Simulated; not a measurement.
# Effect of biaxial strain −2.50 %, plane normal [001], relaxed out of plane on Rh

The reference is Rh in the fcc (Cu type) structure (space group Fm-3m, No. 225; a = 3.832 Å; relaxed with 0.1 eV smearing). Axes: x, y, z lie along the cube axes.

One thing is altered: biaxial strain −2.50 %, plane normal [001], relaxed out of plane (Cartesian); in-plane vectors clamped, the third vector and the atoms free.

Calculations: PBE (PAW; 420 eV plane waves; no spin-orbit coupling). Settings: 29×29×29 k-points, 0.1 eV Fermi–Dirac smearing.

```csv
quantity,base,changed,shift
volume per atom,14.07 Å³,13.68 Å³,-0.39 Å³
space group,Fm-3m (No. 225),I4/mmm (No. 139),–
shortest interatomic distance,2.710 Å,2.642 Å,-0.068 Å
energy relative to the base (free energy F),0 meV/atom,+26 meV/atom,+26 meV/atom
"pressure (mean of the normal stresses, compression positive)",0.0 GPa,8.1 GPa,+8.1 GPa
band gap,zero,zero,–
out-of-plane strain,–,+2.27 %,–
ratio −ε⊥/ε∥,–,0.91,–
mean in-plane stress (compression positive),–,+12.2 GPa,–
```

No phonon test of stability was made. The final runs are not spin-polarised.
